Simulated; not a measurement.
Starting structure for a constructed model of the (111)A surface of zinc-blende AlAs, Al-terminated, 2x2 Al adatom at T4 (bottom of the slab: 3 H on 4 bottom sites).

```xyz
36
Lattice="8.1015 0.0000 0.0000 -4.0507 7.0161 0.0000 0.0000 0.0000 30.0000" Properties=species:S:1:pos:R:3 pbc="T T T"
As     0.0000     0.0000     9.5689
As     4.0507     0.0000     9.5689
As    -2.0254     3.5080     9.5689
As     2.0254     3.5080     9.5689
Al     2.0254     1.1693    10.3957
Al     6.0761     1.1693    10.3957
Al     0.0000     4.6774    10.3957
Al     4.0507     4.6774    10.3957
As     2.0254     1.1693    12.8763
As     6.0761     1.1693    12.8763
As     0.0000     4.6774    12.8763
As     4.0507     4.6774    12.8763
Al     0.0000     2.3387    13.7031
Al     4.0507     2.3387    13.7031
Al    -2.0254     5.8467    13.7031
Al     2.0254     5.8467    13.7031
As     0.0000     2.3387    16.1837
As     4.0507     2.3387    16.1837
As    -2.0254     5.8467    16.1837
As     2.0254     5.8467    16.1837
Al     0.0000     0.0000    17.0106
Al     4.0507     0.0000    17.0106
Al    -2.0254     3.5080    17.0106
Al     2.0254     3.5080    17.0106
As     0.0000     0.0000    19.4911
As     4.0507     0.0000    19.4911
As    -2.0254     3.5080    19.4911
As     2.0254     3.5080    19.4911
Al     2.0254     1.1693    20.3180
Al     6.0761     1.1693    20.3180
Al     0.0000     4.6774    20.3180
Al     4.0507     4.6774    20.3180
H      0.0000     0.0000     8.0089
H      4.0507     0.0000     8.0089
H     -2.0254     3.5080     8.0089
Al     4.0507     0.0000    21.9911
```

Level of theory: PBE (plane waves to 420 eV, PAW).

Model: 36-atom slab, 14.0 Å thick at the start with caps and adatoms (thin: gaps and levels are the slab's own), 3x3x1 mesh, Fermi-Dirac 0.025 eV, dipole correction, 8 atoms held, the rest relaxed; held to the start's symmetry, so lower structures may exist; no spin, no spin-orbit, no U. Held atoms (counted from 1): 9, 10, 11, 12, 13, 14, 15, 16.

Question: Which atoms move most when this structure relaxes, how far, and what energy is gained?

Answer: the energy falls by 1.81 eV. In PBE it is, or lies within 0.01 eV a 1x1 cell of, the lowest of the 2 structures of its composition computed so far; subsurface sites and larger cells were not tried. Moves over a fifth of the largest (Å, atoms counted from 1):

```csv
atom,Δx,Δy,Δz
Al32,0.00,0.00,-0.49
As4,0.00,0.00,-0.35
As26,0.00,0.00,-0.34
Al29,0.17,-0.10,0.14
Al30,-0.17,-0.10,0.14
Al31,0.00,0.20,0.14
Al22,0.00,0.00,-0.23
H34,0.03,0.02,0.21
H33,-0.03,0.02,0.20
H35,0.01,-0.03,0.20
Al5,0.00,0.19,-0.01
Al7,0.16,-0.09,-0.01
Al8,-0.16,-0.09,0.00
As2,-0.03,-0.02,0.17
As1,0.03,-0.02,0.16
As3,0.00,0.04,0.16
As25,0.00,0.08,0.13
As27,0.07,-0.04,0.13
As28,-0.07,-0.04,0.13
```

Path of the relaxation:

```tsv
step	E − E_final (eV)
1	1.811
2	0.606
3	0.165
4	0.015
5	0.002
7	0.000
```
